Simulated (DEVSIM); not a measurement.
Structure: Ti/Ta2O5/p-Si capacitor, at 250 K.

```
layer (left to right)  material  thickness (nm)  Na (cm⁻³)
---------------------  --------  --------------  ---------
1                         Ta2O5            2.30          -
2                            Si            8600     4.5e15
```

Metal gate on the left, work function 4.33 eV. Fixed charge at the semiconductor interface 0 cm⁻² (in units of +e); no interface traps.

The device is made up for the run: typed textbook-type constants, with dimensions and the other settings drawn at random. Values at 300 K; Nc and Nv go as T^1.5, mobilities as T to minus their exponent, the gap by Varshni's rule with the affinity fixed.

| parameter | Ta2O5 | Si |
|---|---|---|
| gap (eV) | 4.4 | 1.124 |
| affinity (eV) | 3.3 | 4.05 |
| permittivity | 24 | 11.7 |
| Nc (cm⁻³) | - | 2.86e19 |
| Nv (cm⁻³) | - | 3.1e19 |
| Varshni α (eV/K) | - | 0.000473 |
| Varshni β (K) | - | 636 |

DEVSIM, 1D Poisson equation in equilibrium, Boltzmann statistics, complete ionisation; no quantum confinement or tunnelling. Metal contacts follow the ideal Schottky-Mott rule: no Fermi-level pinning, no interface dipoles.

The interface trap density was swept, all else fixed.

| interface trap density (cm^-2 eV^-1) | flat-band voltage (V) | minimum of the low-frequency capacitance (μF/cm²) | threshold voltage (band bending 2φF) (V) |
|---|---|---|---|
| 0 | -0.67 | 0.0242 | 0.10 |
| 1e10 | -0.67 | 0.0258 | 0.10 |
| 1e11 | -0.67 | 0.0401 | 0.10 |
| 3e11 | -0.67 | 0.0718 | 0.10 |
| 1e12 | -0.68 | 0.181 | 0.11 |
| 2e12 | -0.69 | 0.332 | 0.11 |

From the first row to the last the flat-band voltage goes from -0.67 to -0.69. From the first row to the last the minimum of the low-frequency capacitance goes from 0.0242 to 0.332.
